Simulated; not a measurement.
## Pd, response to strain

The parent structure is Pd in the fcc (Cu type) structure (space group Fm-3m, No. 225; a = 3.9453 Å; relaxed with 0.1 eV smearing). Axes: x, y, z lie along the cube axes.

Strains are applied to the cell and any free atomic positions relax.

Levels (PAW, earlier PAW set): PBE (420 eV, no SOC); r2SCAN (500 eV, no SOC); PBE+SOC (420 eV, noncollinear with spin-orbit coupling).

Pressures by level, all at the geometries relaxed with PBE:

```
case                                 PBE    r2SCAN   PBE+SOC
------------------------------  --------  --------  --------
base                             0.0 GPa  -4.1 GPa   0.1 GPa
isotropic strain +0.83 %        -3.9 GPa  -7.8 GPa  -3.8 GPa
uniaxial strain ε_xx = −3.21 %   6.0 GPa   1.6 GPa   6.1 GPa
uniaxial strain ε_zz = +0.82 %  -1.3 GPa  -5.4 GPa  -1.2 GPa
uniaxial strain ε_zz = +3.76 %  -5.5 GPa  -9.3 GPa  -5.4 GPa
```

Single points use the geometry relaxed with PBE. Their cutoffs differ, which shifts pressures a little. The spin-orbit shifts are approximate. Stability against distortions was not tested. The runs without spin-orbit coupling are not spin-polarised. Pd lies near a magnetic instability that expansion can trigger; it was not tested. Pd has a high density of states at the Fermi level and may be magnetic at this level.
